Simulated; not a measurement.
End structure of the (221) surface of antifluorite Mg2Si in its 1x1 cell (cut with top plane Si, bottom plane Si), relaxed from an ideal cut (the real face may reconstruct), outermost plane spacing 0.53 Å in the ideal cut (one of several cuts of this face), with 1 Si a cell over the bulk's ratio:

```
CELL_PARAMETERS angstrom
      4.49948     0.00000     0.00000
      0.00000    13.49844     0.00000
      0.00000     0.00000    27.00000
ATOMIC_POSITIONS crystal
  Si 0.50000 0.72492 0.30105
  Mg 0.00000 0.80756 0.32283
  Mg 0.50000 0.33584 0.32935
  Si 0.00000 0.43794 0.34158
  Mg 0.50000 0.55825 0.35170
  Mg 0.00000 0.06015 0.36966
  Si 0.50000 0.16383 0.38157
  Mg 0.00000 0.27663 0.40305
  Mg 0.50000 0.77512 0.39917
  Si 0.00000 0.88830 0.42062
  Mg 0.50000 0.99759 0.44318
  Mg 0.00000 0.49908 0.43644
  Si 0.50000 0.61056 0.45902
  Mg 0.00000 0.71997 0.47897
  Mg 0.50000 0.22028 0.48066
  Si 0.00000 0.33333 0.50000
  Mg 0.50000 0.44639 0.51934
  Mg 0.00000 0.94670 0.52103
  Si 0.50000 0.05611 0.54098
  Mg 0.00000 0.16759 0.56356
  Mg 0.50000 0.66907 0.55682
  Si 0.00000 0.77837 0.57938
  Mg 0.50000 0.89155 0.60083
  Mg 0.00000 0.39004 0.59695
  Si 0.50000 0.50284 0.61843
  Mg 0.00000 0.60651 0.63034
  Mg 0.50000 0.10842 0.64830
  Si 0.00000 0.22873 0.65842
  Mg 0.50000 0.33083 0.67065
  Mg 0.00000 0.85910 0.67717
  Si 0.50000 0.94175 0.69895
```

Slab: 31 atoms, Mg20Si11, 10.6 Å thick at the start; k 6x2x1, smearing 0.025 eV, dipole-corrected; all atoms relaxed; symmetry of the start imposed; no spin (no spin-polarised run to compare, though such a face may carry moments), no spin-orbit, no U. The slab shows no gap over 0.04 eV on its mesh.

Q: What ionisation potential (bulk valence edge below the top vacuum level) does PBE give?

A: 4.06 eV

Q: What work function of the top face does PBE give?

A: 4.42 eV
